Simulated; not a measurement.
**Ti on a Pd site (middle of the slab) in a 3x3 cell of the 1x1 (111) surface of fcc Pd**

Calculation: PBE (plane waves to 420 eV, PAW).

Slab: 36 atoms, 6.8 Å thick at the start (thin: gaps and levels are the slab's own); k 4x4x1, smearing 0.1 eV, dipole-corrected; 9 atoms held, the rest relaxed; start symmetry kept, larger cells not searched; no spin, no spin-orbit, no U.

* **formation energy against fcc Pd, hcp Ti**: -352 kJ/mol
* **work function of the top face**: 5.24 eV
* **change of the work function**: 0.005 eV
* **change of the step from the bottom to the top vacuum level, against the clean slab**: 0.073 eV
* **energy released by relaxation**: 0.11 eV
* **largest move of a host atom**: 0.09 Å
